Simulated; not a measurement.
Start from Mn3Ir (space group P6_3/mmc, No. 194; a = 5.105 Å, c = 3.997 Å; treated as non-magnetic; a cell from a computed database, its experimental status unchecked). Axes: x lies along a and z along c of the hexagonal cell.

Method: PBEsol (PAW; 420 eV plane waves; spin-orbit coupling left out).

Before the change:

The volume per atom is 11.28 Å³ and the band gap is zero. The pressure is 0.0 GPa.

Modification: biaxial strain −1.11 %, plane normal [001], relaxed out of plane (Cartesian); in-plane vectors clamped, the third vector and the atoms free.

**Question.** How does this affect the volume per atom, band gap and pressure?

**Answer.** The volume per atom shrinks by 0.175 Å³ to 11.10 Å³; the band gap is still zero; the pressure (mean of the normal stresses, compression positive) goes from zero to 5.2 GPa.

Stability against distortions was not tested. A ferromagnetic start lost its moments in the base; antiferromagnetic orders were not tried. Mn3Ir's well-known cubic phase is an antiferromagnet, so the true ground state here may be magnetic too, with a larger volume and a different response to strain. All final runs are without spin polarisation.
